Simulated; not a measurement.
Time series of an NVE run of MgO (rock salt), cell Mg32O32, started from the crystal [in the run: it stayed crystalline; density 3.28 g/cm³, volume +9 % from the start crystal's; the mean diagonal stress components lie 0.9 GPa apart, which is sampling noise of a short run, since they are equal by symmetry in a cubic crystal]. Method: r2SCAN (plane waves, PAW). Free energies are counted from the first row's. On the run's last frame a denser k-mesh moved the forces by 0.008 eV/Å rms, the static pressure by 0.03 GPa and the free energy by -7 meV/atom, which is about how far such values are converged.

```csv
t (fs),F − F0 (eV),E_kin (eV),P (GPa),gap at the supercell's Γ (eV)
0.0,0.000,18.234,1.56,3.70
18.0,-1.684,19.917,1.33,3.68
36.0,-1.449,19.685,0.45,3.77
54.0,0.590,17.648,1.89,3.46
72.0,-1.980,20.213,0.83,3.54
90.0,-1.152,19.385,1.82,3.34
108.0,0.480,17.757,0.98,3.32
126.0,-2.283,20.517,2.57,3.58
144.0,-0.881,19.119,1.23,3.44
162.0,-0.618,18.852,2.15,3.80
180.0,-1.689,19.925,1.95,3.64
198.0,-0.240,18.473,2.29,3.23
216.0,-2.143,20.376,0.99,3.62
234.0,-2.781,21.015,1.23,3.16
252.0,1.445,16.794,3.36,3.36
270.0,0.273,17.964,2.81,3.64
288.0,-0.253,18.495,1.26,3.03
306.0,-2.516,20.750,2.17,3.83
324.0,-0.934,19.168,2.37,3.73
342.0,0.202,18.036,3.21,3.52
360.0,-0.993,19.229,2.58,3.61
378.0,-1.503,19.740,2.52,3.47
396.0,-2.451,20.682,2.23,3.48
414.0,-0.128,18.363,3.50,3.51
432.0,-1.064,19.299,2.75,3.31
450.0,0.430,17.808,2.27,3.18
468.0,-2.875,21.111,1.55,3.57
486.0,-1.546,19.780,2.70,3.49
504.0,2.168,16.072,3.33,3.72
522.0,-0.748,18.992,2.34,3.90
540.0,-4.169,22.403,0.99,3.78
558.0,3.087,15.154,4.33,3.41
576.0,-3.015,21.246,1.96,3.72
594.0,-0.439,18.678,2.47,3.59
612.0,-1.659,19.897,1.41,3.46
630.0,-0.976,19.210,2.69,3.59
648.0,0.785,17.455,4.69,3.57
666.0,-2.402,20.641,1.31,3.11
684.0,1.224,17.018,2.72,3.49
702.0,-1.794,20.028,1.80,3.45
720.0,0.752,17.486,3.30,2.93
738.0,-2.280,20.514,2.00,3.12
756.0,-0.934,19.171,2.26,3.27
774.0,0.542,17.695,4.87,3.08
792.0,-0.617,18.856,2.69,3.68
810.0,-2.508,20.744,2.93,3.66
828.0,-0.090,18.324,2.91,3.85
846.0,-2.356,20.590,1.38,3.50
864.0,-1.697,19.931,2.19,3.75
882.0,-0.256,18.492,2.97,3.61
900.0,-0.697,18.931,3.37,3.29
918.0,-2.546,20.779,1.72,3.32
936.0,-1.778,20.012,2.46,3.64
954.0,0.795,17.442,3.85,3.54
972.0,-1.195,19.431,2.89,3.66
990.0,-0.263,18.501,2.77,3.55
1008.0,-2.348,20.584,1.12,3.57
1026.0,-1.102,19.336,2.00,3.88
1044.0,0.178,18.058,3.52,3.41
1062.0,-0.515,18.755,3.23,3.64
1080.0,-1.930,20.167,2.27,3.31
1098.0,-2.292,20.529,1.69,3.54
1116.0,1.423,16.818,2.85,3.53
1134.0,-1.023,19.264,2.40,3.68
1152.0,1.111,17.132,3.92,3.49
1170.0,-3.071,21.304,1.36,4.04
1188.0,-2.756,20.993,0.61,3.56
1206.0,1.325,16.914,3.40,3.44
1224.0,-0.386,18.622,3.09,3.74
1242.0,-1.052,19.291,3.69,3.44
1260.0,-1.279,19.519,2.11,3.48
```

Question: Estimate the mean temperature and pressure of the run and judge its energy conservation.

Answer: With 3N − 3 = 189 degrees of freedom, T = 2⟨E_kin⟩/((3N − 3)k_B) = 2351 ± 7 K over all steps; mean pressure 2.38 ± 0.19 GPa; F + E_kin drifts by 0.02 meV/atom per ps, negligible against the kinetic energy. The gap at the supercell's Γ point averages 3.52 eV.
